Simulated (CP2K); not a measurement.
A user runs CP2K on a (100) slab of Ba3Y (cut from a parent of space group no. 194; 8 atoms in the cell) and asks whether the run is sound. The aim is a self-consistent single point with DFT PBE, GPW, DZVP-MOLOPT-SR-GTH basis, GTH-PBE potentials (GTH_POTENTIALS).

Cell that was meant: a = 6.7362 Å, b = 8.4442 Å, c = 21.0348 Å, α = 90.00°, β = 90.00°, γ = 90.00°.

Part of the input:

```
      EPS_DEFAULT 1E-11
    &END QS
    &MGRID
      CUTOFF 80
      REL_CUTOFF 50
      NGRIDS 5
    &END MGRID
```

Log, with long lists cut:

```
 GLOBAL| Method name                                                        CP2K
   [... lines left out ...]
                           82                82.000                        1.000

 Number of electrons:                                                         82
 Number of occupied orbitals:                                                 41
 Number of molecular orbitals:                                                55

 Number of orbital functions:                                                136
 Number of independent orbital functions:                                    136
 SCF WAVEFUNCTION OPTIMIZATION

  Step     Update method      Time    Convergence         Total energy    Change
     1 NoMix/Diag. 0.30E+00      -     1.32438927      -230.3140059895 -2.30E+02
     2 Broy./Diag. 0.30E+00      -     0.05600507      -228.4243797566  1.89E+00
     3 Broy./Diag. 0.30E+00      -     0.19991272      -228.3528906859  7.15E-02
     4 Broy./Diag. 0.30E+00      -     0.07367986      -228.5664810919 -2.14E-01
     5 Broy./Diag. 0.30E+00      -     0.03460956      -228.8792145945 -3.13E-01
     6 Broy./Diag. 0.30E+00      -     0.02163148      -229.0916387943 -2.12E-01
   [... 21 lines left out ...]
    28 Broy./Diag. 0.30E+00      -     0.00000145      -229.2280770812 -3.77E-06
    29 Broy./Diag. 0.30E+00      -     0.00000257      -229.2280678020  9.28E-06
    30 Broy./Diag. 0.30E+00      -     0.00000250      -229.2280650379  2.76E-06
    31 Broy./Diag. 0.30E+00      -     0.00000070      -229.2280606423  4.40E-06
  *** SCF run converged in    31 steps ***

  Overlap energy of the core charge distribution:               0.00000000000000
  Self energy of the core charge distribution:               -457.15853038817033
  Core Hamiltonian energy:                                     92.55937345613479
  Hartree energy:                                             167.44227903548133
  Exchange-correlation energy:                                -32.06933450569456
  Smearing free energy correction:                             -0.00184824069372
  Fermi energy:                                                 0.02143764639962

  Total energy:                                              -229.22806064233185

                     Mulliken Population Analysis

   [... lines left out ...]
 STRESS|                        x                   y                   z
 STRESS|      x        2.53005029379E+03   7.95714356511E-08  -4.56444547120E-05
 STRESS|      y        7.95714356511E-08   2.04536461959E+03  -1.14451682363E-02
 STRESS|      z       -4.56444547120E-05  -1.14451682363E-02  -2.06927105240E+03
 STRESS| 1/3 Trace                                             8.35381286994E+02
```

Problem. Can these results be used? Check the input.

Solution. The run is not sound. The fault is a density grid far too coarse for these potentials. In GPW, CUTOFF sets the grid that holds the electron density, not the Gaussian basis of the orbitals. On so coarse a grid the density near the nuclei is poorly resolved, and here the forces suffer clearly though the total energy hardly moves. To fix it, restore a grid cutoff that resolves the density and check convergence. The run converged in 31 iterations without an error; against the sound input the free energy drops by 1.6 meV/atom and the largest force goes from 0.585 to 0.877 eV/Å.

An input that runs soundly differs in these lines (not the only fix; some lines may just follow from the change or write a value another way):
```diff
-      CUTOFF 80
+      CUTOFF 500
```

With that input, the run converged in 31 iterations: free energy E − TS -6237.6009 eV; Fermi level (on the code's own zero) 0.59 eV; pressure averaged over the cell with its vacuum 0.07 GPa; largest force (vector length) 0.585 eV/Å (DFT PBE, GPW, DZVP-MOLOPT-SR-GTH basis, GTH-PBE potentials (GTH_POTENTIALS)).

On the sound input: the starting cell comes from a database of computed structures (which also holds hypothetical and non-ambient phases and stackings), without a prior relaxation at this level. The slab is cut from that crystal, and its faces are unrelaxed. Values carry the incompleteness of an atom-centred basis.
